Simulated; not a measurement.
Surface: Si(100) 2x1 dimer surface, one row of 4 dimers, 5 layers, bottom layer H-capped and fixed, every top atom capped by H; cell 7.7 x 15.3 Å; about 5 Å thick over the host's atoms, 24 atoms held; the lower dihydride is canted and the layers over it are shifted sideways by a few tenths of an Å, alike in all states. These are PBE-D3(BJ) (plane waves to 420 eV, PAW) values and carry that method's errors. k mesh 2 x 1 x 1. The slab states were run without spin polarisation. A thicker slab, a larger cell or a denser mesh can move such energies by a tenth of an eV or more. No zero-point or entropy terms are included. Each state was relaxed from one prepared geometry.

One Si2Cl6 a cell is brought to Si(100)-2x1:H. Relaxed result near the molecule:

```
atom    x (Å)  y (Å)   z (Å)
------  -----  -----  ------
H(31)   4.613  4.443   9.011
H(60)   4.572  8.292   8.973
H(61)   8.845  8.291   8.989
Si(a0)  6.175  8.286  11.191
Si(a1)  3.860  8.290  11.708
Cl(a2)  2.942  6.612  10.971
Cl(a3)  3.647  8.284  13.747
Cl(a4)  2.951  9.978  10.982
Cl(a5)  6.685  9.981  10.155
Cl(a6)  6.677  6.600  10.136
Cl(a7)  7.255  8.272  12.934
```

### Question
What is the adsorption energy against the free Si2Cl6 and the slab before, and how much of it is dispersion?

### Answer
-0.63 eV (negative: bound); the D3 term gives -0.85 eV of it. Its closest contacts to the rest of the cell: Si(a0)...H(60) 2.74 Å, Si(a1)...H(60) 2.83 Å, Cl(a6)...H(60) 2.94 Å.
